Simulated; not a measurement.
A periodic model of amorphous carbon (C64):

```xyz
64
Lattice="8.5898 0.0000 0.0000 0.0000 8.5898 0.0000 0.0000 0.0000 8.5898" Properties=species:S:1:pos:R:3 pbc="T T T"
C      7.2012     6.8453     7.4068
C      8.1941     1.8202     6.9489
C      6.7808     8.3114     7.6940
C      2.7385     4.8155     0.5519
C      6.0620     3.9856     2.0079
C      7.3234     4.2463     1.4936
C      1.9790     8.2352     3.6843
C      1.5943     2.4930     7.8353
C      5.3994     5.6464     0.2315
C      8.4293     6.6418     6.6798
C      7.4957     0.6790     6.7829
C      2.6472     3.1572     4.3176
C      6.9553     0.2772     5.5114
C      6.8387     8.4256     0.5810
C      7.2065     7.9243     3.3509
C      5.3791     8.5285     7.1888
C      3.3963     3.0639     2.1101
C      7.9616     0.2285     1.2167
C      7.6909     5.0461     0.4030
C      7.6030     7.9694     4.7586
C      3.0803     5.6542     8.0169
C      2.7552     2.9290     5.7149
C      5.7196     8.2055     1.4160
C      3.3272     8.3987     3.0131
C      8.2310     8.4158     2.5509
C      4.5885     7.2522     7.0532
C      0.1963     7.3216     5.4028
C      7.6406     3.1310     3.5280
C      2.7441     2.1109     8.5039
C      3.8006     7.3845     5.8936
C      3.8021     1.7588     7.6492
C      0.3465     1.1530     0.7639
C      5.8467     8.0040     2.8235
C      3.8879     2.2505     6.2523
C      5.0720     2.6508     4.0688
C      4.6119     8.0224     3.5651
C      0.1618     2.9981     4.4792
C      6.2122     3.1334     3.2940
C      4.3817     6.1916     7.9762
C      0.4628     5.1963     0.1033
C      4.5617     0.2652     0.9072
C      0.3564     1.9422     8.2022
C      0.7913     5.8754     7.4352
C      0.3069     2.6140     5.8601
C      5.5012     0.5070     5.6724
C      2.1232     6.0961     7.0476
C      5.0644     4.6576     1.2553
C      1.5455     7.4230     4.9115
C      1.3522     1.1703     1.7535
C      6.7390     5.8567     8.3524
C      2.6812     1.7480     1.4060
C      4.5805     8.1404     4.9680
C      1.4222     4.6696     1.0461
C      8.2513     3.7367     2.3829
C      1.0140     3.9915     2.3550
C      2.4912     6.8621     5.8632
C      3.5135     0.5602     1.7917
C      4.9492     1.9242     5.3778
C      1.5771     2.8462     6.4554
C      3.7861     2.9790     3.5059
C      3.7361     4.1918     1.3377
C      1.3789     3.4517     3.7460
C      4.6170     0.7576     8.1554
C      1.0234     0.2462     2.8207
```

Level of theory: PBE-D3(BJ), scalar-relativistic without spin-orbit coupling (plane waves to 420 eV, PAW).

Preparation: random packing, a CHGNet melt and quench, and a DFT relaxation. The hot cell started wider than the set density and was brought back towards it in steps. It is the lowest in DFT energy of 2 quenches. It is a model cell: composition and starting density were chosen by hand, and all elements were melted together. The geometry includes D3(BJ) dispersion. A short ab initio anneal came between quench and relaxation. Its density started from a set value of 2.77 and ended at 2.01 g/cm³. The quench (nominally 250 K/ps over its main leg) was far faster than any real one, so the model tends to hold more defects than a real film. A cell of this size samples the disorder only roughly. The volume was free in the relaxation, at fixed shape. Stress components on the final sampling reach 11.7 GPa. On a 2×2×2 Γ-centred mesh force components of up to 0.28 eV/Å stay, since the relaxation ran on one k-point at (1/4, 1/4, 1/4).

Cut-offs for bonds: C-C 1.76 Å.

Problem. Give the coordination numbers, mean bond lengths and angles.

Solution. 
The mean coordination of C is 3.06 (60 with 3, 4 with 4). The mean C-C bond comes out as 1.447 Å (spread 0.053 Å, 98 counted) and the bond angle at C comes out as mean 118.3°, spread 8.8°.

Problem. Which atoms depart from the most common coordination of their element?

Solution. C3 has 4 (C14 1.48 Å, C11 1.50 Å, C16 1.51 Å, C1 1.55 Å); C16 has 4 (C63 1.48 Å, C3 1.51 Å, C26 1.51 Å, C45 1.62 Å); C45 has 4 (C13 1.48 Å, C52 1.50 Å, C58 1.55 Å, C16 1.62 Å); C51 has 4 (C49 1.49 Å, C57 1.50 Å, C29 1.54 Å, C17 1.65 Å).
